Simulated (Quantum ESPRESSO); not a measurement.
A dielectric-response calculation of ZnS (P6_3mc, 8 atoms in the cell) with Quantum ESPRESSO.

Computed with revPBE, PSlibrary ultrasoft (PBE) pseudopotentials (plane waves; Quantum ESPRESSO).

```
CELL_PARAMETERS angstrom
      3.82270     0.00000     0.00000
     -1.91135     3.31055     0.00000
      0.00000     0.00000    12.52000
ATOMIC_POSITIONS crystal
  Zn 0.00000 0.00000 0.00000
  Zn 0.00000 0.00000 0.50000
  Zn 0.33333 0.66667 0.25000
  Zn 0.66667 0.33333 0.75000
  S  0.00000 0.00000 0.18750
  S  0.00000 0.00000 0.68750
  S  0.33333 0.66667 0.43750
  S  0.66667 0.33333 0.93750
```

Reference input (self-consistent single point, DFT, revPBE, plane waves, PSlibrary ultrasoft (PBE) pseudopotentials): ecutwfc = 50 Ry; ecutrho = 300 Ry; occupations = smearing; smearing = mp; degauss = 0.0147 Ry; input_dft = revpbe; potentials = {Zn: Zn.pbe-dn-rrkjus_psl.1.0.0.UPF, S: S.pbe-n-rrkjus_psl.1.0.0.UPF}; K_POINTS = automatic 5 5 2 0 0 0; conv_thr = 1e-10 Ry. This run's input differs from it in these lines:

```diff
@@ -16,5 +16,4 @@
     ecutrho = 300
-    occupations = 'smearing'
-    smearing = 'mp'
-    degauss = 0.0147
+    occupations = 'fixed'
+    nbnd = 42
     input_dft = 'revpbe'
@@ -37,3 +36,3 @@
 K_POINTS {automatic}
-5 5 2  0 0 0
+8 8 3  0 0 0
```

Step 2 (ph.x):

```fortran
phonons at the zone centre
&INPUTPH
    prefix = 'scf'
    outdir = './work'
    tr2_ph = 1.0d-14
    trans = .false.
    epsil = .true.
    zeu = .true.
/
0.0 0.0 0.0
```

Output, abridged:

Output of step 1:

```
     Self-consistent Calculation

     iteration #  1     ecut=    50.00 Ry     beta= 0.70

     Threshold (ethr) on eigenvalues was too large:
     Diagonalizing with lowered threshold

     total energy              =    -677.85130058 Ry
     estimated scf accuracy    <       0.26436532 Ry

     iteration #  2     ecut=    50.00 Ry     beta= 0.70

     total energy              =    -677.91433365 Ry
     estimated scf accuracy    <       0.05004368 Ry

     iteration #  3     ecut=    50.00 Ry     beta= 0.70

     total energy              =    -677.92358962 Ry
     estimated scf accuracy    <       0.00562670 Ry

   [... 7 blocks of this kind left out ...]

     iteration # 11     ecut=    50.00 Ry     beta= 0.70

     total energy              =    -677.92552260 Ry
     estimated scf accuracy    <          5.0E-09 Ry

     iteration # 12     ecut=    50.00 Ry     beta= 0.70
     End of self-consistent calculation

     highest occupied, lowest unoccupied level (ev):     5.8349    8.0811

!    total energy              =    -677.92552261 Ry
     estimated scf accuracy    <          9.6E-12 Ry

     convergence has been achieved in  12 iterations

     Forces acting on atoms (cartesian axes, Ry/au):

     atom    1 type  1   force =     0.00000000    0.00000000    0.00084121
     atom    2 type  1   force =     0.00000000    0.00000000    0.00084121
     atom    3 type  1   force =     0.00000000    0.00000000    0.00036320
     atom    4 type  1   force =     0.00000000    0.00000000    0.00036320
     atom    5 type  2   force =     0.00000000   -0.00000000   -0.00166239
     atom    6 type  2   force =     0.00000000    0.00000000   -0.00166239
   [... lines left out ...]

     Total force =     0.002761     Total SCF correction =     0.000002

          total   stress  (Ry/bohr**3)                   (kbar)     P=       22.71
   0.00015794   0.00000000   0.00000000           23.23        0.00        0.00
   0.00000000   0.00015794   0.00000000            0.00       23.23        0.00
   0.00000000   0.00000000   0.00014727            0.00        0.00       21.66

   JOB DONE.
```

Output of step 2:

```
     Reading xml data from directory:

     ./work/scf.save/
     file Zn.pbe-dn-rrkjus_psl.1.0.0.UPF: wavefunction(s)  3D renormalized

     G-vector sticks info
     --------------------
     sticks:   dense  smooth     PW     G-vecs:    dense   smooth      PW
     Sum        1069     721    211                93719    51083    8007

     Reading collected, re-writing distributed wavefunctions in ./work/

     Number and degeneracy of irreps per q-point
       N         xq(1)         xq(2)         xq(3)   N irreps
       1   0.000000000   0.000000000   0.000000000      16
        1   1   1   1   1   1   1   1   2   2   2   2   2   2   2   2

     Calculation of q =    0.0000000   0.0000000   0.0000000

     phonons at the zone centre

     bravais-lattice index     =            4
     lattice parameter (alat)  =       7.2239  a.u.
     unit-cell volume          =    1069.2320 (a.u.)^3
     number of atoms/cell      =            8
     number of atomic types    =            2
     kinetic-energy cut-off    =      50.0000  Ry
     charge density cut-off    =     300.0000  Ry
     convergence threshold     =      1.0E-14
     beta                      =       0.7000
   [... lines left out ...]

     Representation     3      1 modes -  To be done

     Representation     4      1 modes -  To be done

     Representation     5      1 modes -  To be done

     Representation     6      1 modes -  To be done

     Representation     7      1 modes -  To be done

     Representation     8      1 modes -  To be done

     Representation     9      2 modes -  To be done

     Representation    10      2 modes -  To be done

     Representation    11      2 modes -  To be done

     Representation    12      2 modes -  To be done

     Representation    13      2 modes -  To be done

     Representation    14      2 modes -  To be done

     Representation    15      2 modes -  To be done

     Representation    16      2 modes -  To be done
     Electric Fields Calculation

      iter #   1   av.it.:   8.3
      thresh= 1.000E-02 alpha_mix =  0.700 |ddv_scf|^2 =  2.107E-07

      iter #   2   av.it.:  15.2
      thresh= 4.591E-05 alpha_mix =  0.700 |ddv_scf|^2 =  2.854E-08

   [... 7 blocks of this kind left out ...]

      iter #  10   av.it.:  12.7
      thresh= 1.066E-08 alpha_mix =  0.700 |ddv_scf|^2 =  3.946E-16

     End of electric fields calculation
          Dielectric constant in cartesian axis

          (       5.788149351      -0.000000000       0.000000000 )
          (      -0.000000000       5.788149351       0.000000000 )
          (       0.000000000       0.000000000       5.807334216 )

          Effective charges (d Force / dE) in cartesian axis without acoustic sum rule applied (asr)

           atom    1  Zn    Mean Z*:        1.95282
      Ex  (        1.92684        0.00000        0.00000 )
      Ey  (        0.00000        1.92684       -0.00000 )
      Ez  (        0.00000        0.00000        2.00479 )
           atom    2  Zn    Mean Z*:        1.95282
      Ex  (        1.92684        0.00000        0.00000 )
      Ey  (        0.00000        1.92684        0.00000 )
      Ez  (       -0.00000       -0.00000        2.00479 )
           atom    3  Zn    Mean Z*:        1.94948
      Ex  (        1.94137        0.00000       -0.00000 )
      Ey  (        0.00000        1.94137       -0.00000 )
      Ez  (       -0.00000       -0.00000        1.96569 )
           atom    4  Zn    Mean Z*:        1.94948
      Ex  (        1.94137        0.00000        0.00000 )
      Ey  (        0.00000        1.94137       -0.00000 )
      Ez  (        0.00000        0.00000        1.96569 )
   [... lines left out; the charges below are with the acoustic sum rule applied ...]
      E*x (       -1.95440        0.00000        0.00000 )
      E*y (        0.00000       -1.95440        0.00000 )
      E*z (        0.00000       -0.00000       -1.99915 )
           atom    6  S     Mean Z*:       -1.96932
      E*x (       -1.95440        0.00000        0.00000 )
      E*y (        0.00000       -1.95440        0.00000 )
      E*z (        0.00000       -0.00000       -1.99915 )
           atom    7  S     Mean Z*:       -1.97614
      E*x (       -1.95934       -0.00000        0.00000 )
      E*y (       -0.00000       -1.95934        0.00000 )
      E*z (        0.00000       -0.00000       -2.00976 )
           atom    8  S     Mean Z*:       -1.97614
      E*x (       -1.95934       -0.00000        0.00000 )
      E*y (       -0.00000       -1.95934        0.00000 )
      E*z (        0.00000       -0.00000       -2.00976 )
   JOB DONE.
```

The run converged in 12 iterations. 

Summary of the result:
| Item | Result |
|---|---|
| Free energy E − TS | -9223.6466 eV |
| Top of the valence band (on the code's own zero) | 5.83 eV |
| Gap on the k-point mesh | 2.25 eV |
| Pressure | 2.27 GPa |
| Largest force (vector length) | 0.043 eV/Å |
| ε∞ at this k-point mesh, which may be far from converged in small-gap cells (xx, yy, zz) | 5.79, 5.79, 5.81 |
| Born charges at this mesh, with the acoustic sum rule applied (mean of the diagonal, e) | Zn 1.97, Zn 1.97, Zn 1.97, Zn 1.97, S -1.97, S -1.97, S -1.98, S -1.98 |

The starting cell comes from a database of published, mostly measured structures (it also holds non-ambient and calculated ones), without a prior relaxation at this level.
